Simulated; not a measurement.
# A computed series for CdSe: response to strain

The reference is CdSe in the zinc blende structure (space group F-43m, No. 216; a = 6.0820 Å). Axes: x, y, z lie along the cube axes.

Strains are applied to the cell and any free atomic positions relax.

Calculations: DFT with PBEsol, PAW potentials and a 420 eV plane-wave cutoff, no spin-orbit coupling, earlier PAW set.

Candidates:
(a) isotropic strain +1.21 %
(b) isotropic strain +4.09 %
(c) isotropic strain −0.30 %
(d) uniaxial strain ε_zz = +1.55 %
(e) strain tensor (xx, yy, zz, yz, xz, xy) = (−0.70, −0.89, +0.97, −0.92, −0.76, +0.67) %

Notes on the quantities. energy relative to the base: free energy F.

Task: Order them by energy relative to the base, lowest first.

Result: (c) isotropic strain −0.30 % (+0.4 meV/atom), (d) uniaxial strain ε_zz = +1.55 % (+1.3 meV/atom), (e) strain tensor (xx, yy, zz, yz, xz, xy) = (−0.70, −0.89, +0.97, −0.92, −0.76, +0.67) % (+2.0 meV/atom), (a) isotropic strain +1.21 % (+5.8 meV/atom), (b) isotropic strain +4.09 % (+59 meV/atom)

No phonon test of stability was made.
